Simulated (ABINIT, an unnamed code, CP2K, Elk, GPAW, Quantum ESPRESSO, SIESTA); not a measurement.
MoTe2 (P1, 6 atoms in the cell) computed with different codes at matched settings

Self-consistent single point, at a second geometry (lattice scaled by 0.98). First geometry:

```yaml
crystal:
  lattice:
    - [1.76000, -3.04841, 0.00000]
    - [1.76000, 3.04841, 0.00000]
    - [0.00000, 0.00000, 13.96000]
  atoms:
    - { symbol: Te, position: [0.33972, 0.64366, 0.87762] }
    - { symbol: Te, position: [0.68308, 0.35618, 0.38375] }
    - { symbol: Te, position: [0.67248, 0.33391, 0.12378] }
    - { symbol: Te, position: [0.31317, 0.64053, 0.62159] }
    - { symbol: Mo, position: [0.32263, 0.64889, 0.24832] }
    - { symbol: Mo, position: [0.66891, 0.37685, 0.74493] }
```

Shared settings, as the unnamed code writes them: kpoints.mp_grid.grid = 5 5 1; scf.occupations.method = fermi_dirac; scf.occupations.width = 0.01 eV. Potentials and cutoffs stand in the table.

```
code                                                                                                                                model  ΔF from the first geometry (meV/atom)  pressure (GPa)  largest force (eV/Å)  gap on the mesh (eV)       cutoff
----------------  -----------------------------------------------------------------------------------------------------------------------  -------------------------------------  --------------  --------------------  --------------------  -----------
GPAW                                                                                         PBE, GPAW PAW datasets PBE (gpaw-data 1.0.1)                                   67.0           11.19                 3.860                 0.585       600 eV
unnamed                                                                                                                    PBE, PAW files                                   73.7           12.01                 3.918                 0.593       420 eV
CP2K                                                              PBE, GPW, DZVP-MOLOPT-SR-GTH basis, GTH-PBE potentials (GTH_POTENTIALS)                                   96.1           14.77                 4.086                 0.575  grid 500 Ry
SIESTA            GGA PBE, numerical atomic orbitals TZP, PseudoDojo PBE standard norm-conserving potentials (rewritten from UPF to PSML)                                   95.2           14.83                 4.152                 0.608  grid 300 Ry
Elk                                                                 PBE, all-electron FP-LAPW, Elk's shipped species files, LAPW+lo basis                                   75.9               –                     –                 0.593   rgkmax 7.5
Quantum ESPRESSO                                                                          PBE, PSlibrary ultrasoft (PBE) pseudopotentials                                   79.5           12.49                 3.961                 0.569        55 Ry
ABINIT                                                                                                        PBE, PAW (JTH v2.0 PBE PAW)                                   84.2           13.36                 4.018                 0.548       544 eV
```

Size of the force on each atom (eV/Å): Sizes of forces hide their directions.

```csv
code,Te1,Te2,Te3,Te4,Mo5,Mo6
GPAW,1.997,0.769,1.921,3.102,2.198,3.860
unnamed code,2.069,0.787,2.015,3.209,2.225,3.918
CP2K,2.266,0.861,2.267,3.479,2.310,4.086
SIESTA,2.389,0.930,2.503,3.725,2.391,4.152
Quantum ESPRESSO,2.135,0.808,2.125,3.323,2.255,3.961
ABINIT,2.194,0.828,2.198,3.413,2.278,4.018
```

A dash marks a value that a program does not give, or that is left out as unsure.

Gaps are read on the mesh.

On the unnamed code's run: spin-orbit coupling is off.

The spread over the programs that give each value: ΔF from the first geometry within 29.1 meV/atom; pressure within 3.64 GPa; largest force within 0.292 eV/Å; gap on the mesh within 0.060 eV.

CP2K and SIESTA use small atom-centred bases, whose incompleteness enters pressures, forces and empty levels differently from a plane-wave cutoff. Elk treats all electrons, but the usual bases taken here (sphere radii, linearisation, local orbitals, empty states) were not tested for convergence, so the values are no reference for the others. The unnamed code's pressure is given at a fixed set of plane waves, as the other plane-wave codes print theirs; with its correction for the finite basis it is 12.05 GPa. In the pressure, GPAW (by 1.06), CP2K (by 2.52), SIESTA (by 2.58) and ABINIT (by 1.11) lie more than 1 GPa from the median of the plane-wave programs. In the force vectors, GPAW (by 0.178), CP2K (by 0.220), SIESTA (by 0.492) and ABINIT (by 0.158) lie more than 0.08 eV/Å from the median of the plane-wave programs.

The starting cell has typed, rounded lattice constants, without a prior relaxation at this level. Its atoms were displaced at random from the sites of space group no. 194. For this run, on top of that: lattice scaled by 0.98.

Keys are those of the unnamed code.
